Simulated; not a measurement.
Band offset of GaAs/InP (001) on GaAs by the potential line-up, from a (001) superlattice of 6 double layers of GaAs and 6 of InP (both in the zinc blende type), in-plane lattice that of GaAs strained by -1 %; the cell holds Ga6As6In6P6; its two interfaces are unlike, and offsets are their mean. Offsets are the edge of InP less that of GaAs.

Methods: PBE (plane waves to 420 eV, PAW); r2SCAN (plane waves to 500 eV, PAW); HSE06 (plane waves to 420 eV, PAW). Geometries and values that name no level are of the first. Spin–orbit coupling is left out; PBE gaps are too small against experiment. Its k-point mesh 8×8×1, Fermi–Dirac width 0.01 eV. HSE06 ran on meshes of its own (5×5×4, 5×5×3); its edges and gaps are taken over the mesh and over extra points off it, mostly where PBE has its edges.

```json
[
 {"quantity (eV)": "valence edge over the bulk's mean potential (HSE06)", "GaAs": "1.301", "InP": "3.394"},
 {"quantity (eV)": "conduction edge over the same (HSE06)", "GaAs": "2.374", "InP": "4.651"}
]
```

In the superlattice the mean electrostatic potential energy in InP lies -2.228 eV against that in GaAs (PBE).

Task: Work out the offsets.

Result: Valence: 3.394 − (1.301) + (-2.228) = -0.14 eV. Conduction: 4.651 − (2.374) + (-2.228) = +0.05 eV.
